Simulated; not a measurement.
**PtS2: uniaxial strain ε_zz = −1.00 %**

The reference is PtS2 in the CdI2 type structure (space group P-3m1, No. 164; a = 3.5595 Å, c = 4.3825 Å; layered; relaxed with 0.1 eV smearing). Axes: x lies along a and z along c of the hexagonal cell.

Perturbation: uniaxial strain ε_zz = −1.00 %, all other strain components held at zero; the atoms relax in the strained cell.

Level of theory: PBEsol-D3(BJ) (PAW; 420 eV plane waves; no spin-orbit coupling). k-mesh 19×19×13 (Γ-centred); smearing 0.1 eV (Fermi–Dirac).

- Volume per atom: 15.87 Å³ (base 16.03 Å³)
- Space group: P-3m1 (No. 164) (base P-3m1 (No. 164))
- Shortest interatomic distance: 2.373 Å (base 2.374 Å)
- Energy relative to the base (free energy F): +0.4 meV/atom
- Band gap: zero (base zero)
- Stress (xx, yy, zz, yz, xz, xy; compression positive): (0.5, 0.5, 0.9, 0.0, 0.0, 0.0) GPa

Cost of the whole job for the changed cell (relaxation, final SCF and bands): around 100 core-seconds (rough).

No phonon test of stability was made. All final runs are without spin polarisation. The relaxed c is far shorter than in real PtS2, which is a semiconductor: this level pulls the layers too close together. The zero gap and the stress along z belong to this compressed layer spacing, not to the real material.
